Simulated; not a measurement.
A computed series for ZrSe2: pressure series

Take ZrSe2 in the CdI2 type structure (space group P-3m1, No. 164; layered, stacked along the Cartesian z axis) as the base.

```
ZrSe2
1.0
    3.66194     0.00000     0.00000
   -1.83097     3.17133     0.00000
    0.00000     0.00000     5.84191
Zr Se
1 2
Direct
  0.00000   0.00000   0.00000
  0.33333   0.66667   0.27501
  0.66667   0.33333   0.72499
```

Cell and atoms are relaxed at each pressure.

The values are results of PBEsol-D3(BJ), no spin-orbit coupling, not measurements.

```csv
P (GPa),V (Å³/atom)
-2.00,23.904
-1.00,23.164
0.30,22.468
0.70,22.286
1.50,21.952
3.00,21.407
5.00,20.789
7.50,20.140
10.00,19.583
```

A third-order Birch–Murnaghan fit to these points gives V₀ = 22.64 Å³/atom, B₀ = 45 GPa and B₀′ = 6.0. At pressure 10 GPa the volume is 86.5 % of V₀.

Load acts through the strain it causes; cell and atoms are relaxed under it. Whether these cells are dynamically stable was not tested. No other phases were tried under pressure. The final runs are not spin-polarised.
